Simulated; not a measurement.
Cell and atoms of amorphous carbon (C$_{64}$):

```xyz
64
Lattice="8.5998 0.0000 0.0000 0.0000 8.5998 0.0000 0.0000 0.0000 8.5998" Properties=species:S:1:pos:R:3 pbc="T T T"
C      3.9303     0.8519     5.9199
C      6.4463     5.6625     0.5856
C      3.9901     7.3967     4.2189
C      6.5991     6.0925     5.9781
C      6.2114     3.3488     8.1917
C      3.7099     0.1047     4.8238
C      5.6318     1.2310     7.5389
C      0.5487     1.8119     3.3509
C      1.6629     6.1579     1.2733
C      3.8690     1.6016     0.9276
C      4.0903     6.4406     1.6709
C      8.4188     2.8359     2.6395
C      4.3429     0.6527     7.3081
C      7.5062     5.1916     2.7373
C      1.2759     3.5271     6.6161
C      0.5013     5.6236     5.4045
C      3.3761     0.9927     8.2666
C      1.4526     4.5996     5.6310
C      2.0287     1.4271     7.7484
C      7.1090     2.4064     0.3650
C      3.0431     2.7002     1.3940
C      7.3398     0.6297     2.2715
C      5.4974     2.6780     7.2181
C      1.8684     1.8806     4.0559
C      0.7013     1.1909     8.3011
C      0.1632     3.5170     7.4914
C      5.2088     1.3261     1.3169
C      2.0137     6.4961     8.4146
C      7.2598     2.2918     1.9378
C      2.7581     4.2262     5.0493
C      1.8265     8.0477     3.8269
C      1.0606     7.2873     0.3698
C      8.4458     2.3600     8.2509
C      6.3363     1.0762     0.1971
C      7.5026     0.1776     0.9092
C      5.2139     6.2279     2.5363
C      0.2407     8.5505     0.3134
C      2.7335     2.8543     4.6716
C      2.8044     7.0777     3.4827
C      6.5855     4.7355     8.0165
C      5.6109     6.4825     8.4383
C      4.4809     3.2203     6.3232
C      3.8796     4.4594     5.9672
C      1.2523     4.6868     1.6928
C      0.0823     4.2969     2.3288
C      6.0536     1.5160     2.4687
C      5.1483     6.6586     3.8970
C      7.8749     4.6181     7.2970
C      5.6461     5.7791     7.1124
C      0.1369     6.5587     4.2874
C      7.9227     5.5032     6.2489
C      6.3422     5.5417     1.9649
C      2.7999     6.5069     2.2044
C      3.3667     6.2563     7.8311
C      2.1881     2.4294     6.8001
C      2.4678     0.6161     4.1714
C      6.3373     6.3737     4.6428
C      3.4656     2.2494     5.8263
C      8.4600     0.5175     3.2502
C      4.1437     5.5703     6.8530
C      2.2679     3.6635     1.4827
C      4.3095     6.5767     0.2870
C      7.5020     5.9884     3.8515
C      0.4520     7.8705     3.8045
```

Level of theory: PBE, scalar-relativistic without spin-orbit coupling (plane waves to 420 eV, PAW).

A CHGNet melt-quench gave the starting glass, which DFT then relaxed. The hot cell started wider than the set density and was brought back towards it in steps. It is the lowest in DFT energy of 2 quenches. It is a model cell: composition and starting density were chosen by hand, and all elements were melted together. No dispersion term was used. Its density started from a set value of 2.01 and ended at 2.01 g/cm³. Cooling (nominally 820 K/ps over its main leg) ran many orders faster than in experiment, which tends to leave more defects and strain. Values belong to this one cell and scatter from quench to quench. The volume was held where the preparation left it, at a PBE pressure of -1.5 GPa (tension). Stress components on the final sampling reach 6.0 GPa. On a 2×2×2 Γ-centred mesh force components of up to 0.27 eV/Å stay, since the relaxation ran on one k-point at (1/4, 1/4, 1/4).

Bonds are counted up to C-C 1.80 Å.

Question: Give the coordination numbers, mean bond lengths and angles.

Answer: 
* **Mean coordination of C**: 3.09 (2 with 2, 54 with 3, 8 with 4)
* **Mean C-C bond**: 1.463 Å (spread 0.069 Å, 99 counted)
* **Bond angle at C**: mean 116.1°, spread 16.0°

Question: Which atoms depart from the most common coordination of their element?

Answer: C9 has 4 (C53 1.51 Å, C28 1.54 Å, C32 1.57 Å, C44 1.58 Å); C20 has 4 (C5 1.51 Å, C33 1.52 Å, C34 1.55 Å, C29 1.58 Å); C21 has 2 (C61 1.24 Å, C10 1.45 Å); C22 has 4 (C35 1.44 Å, C59 1.49 Å, C46 1.57 Å, C29 1.70 Å); C29 has 4 (C12 1.46 Å, C46 1.53 Å, C20 1.58 Å, C22 1.70 Å); C34 has 4 (C7 1.45 Å, C20 1.55 Å, C27 1.61 Å, C35 1.64 Å); C40 has 4 (C5 1.45 Å, C48 1.48 Å, C2 1.50 Å, C49 1.67 Å); C49 has 4 (C41 1.50 Å, C4 1.51 Å, C60 1.54 Å, C40 1.67 Å); C58 has 4 (C1 1.48 Å, C42 1.49 Å, C38 1.50 Å, C55 1.62 Å); C61 has 2 (C21 1.24 Å, C44 1.46 Å).
